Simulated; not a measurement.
## Sr: x(Y) = 0.5, 2 atoms, P4/mmm

The parent structure is Sr in the fcc (Cu type) structure (space group Fm-3m, No. 225; a = 6.0999 Å).

The other end (x = 1) is Y in the fcc (Cu type) structure (space group Fm-3m, No. 225; a model cell): 33.21 Å³/atom, gap zero; this end may not be an ambient phase.

The change: Y replaces 50.0 % of the Sr, ordered in a cell of 2 atoms (starting symmetry P4/mmm) and fully relaxed.

All numbers come from plane-wave PAW DFT at the r2SCAN level (unnamed code 500 eV), no SOC. Settings: 12×12×8 k-points, 0.05 eV Fermi–Dirac smearing, for the changed cell.

```json
[
 {"quantity": "density", "base": "2.56 g/cm³", "changed": "3.50 g/cm³", "shift": "+0.933 g/cm³"},
 {"quantity": "shortest interatomic distance", "base": "431.3 pm", "changed": "374.0 pm", "shift": "-57.3 pm"},
 {"quantity": "band gap", "base": "zero", "changed": "zero", "shift": "–"},
 {"quantity": "mixing energy (to 0.01 eV only: unlike meshes or grids)", "base": "–", "changed": "+0.28 eV/atom", "shift": "–"},
 {"quantity": "deviation of the volume from the linear (Vegard-type) interpolation", "base": "–", "changed": "-6.8 %", "shift": "–"}
]
```

Each cell is one ordered arrangement of few atoms, which overstates ordering effects compared with a random alloy. Stability against distortions was not tested. The final runs are not spin-polarised. An odd electron count without spin: SrY. SrY has a high density of states at the Fermi level and may be magnetic at this level. This is not the structure that Y has at room temperature and ambient pressure.
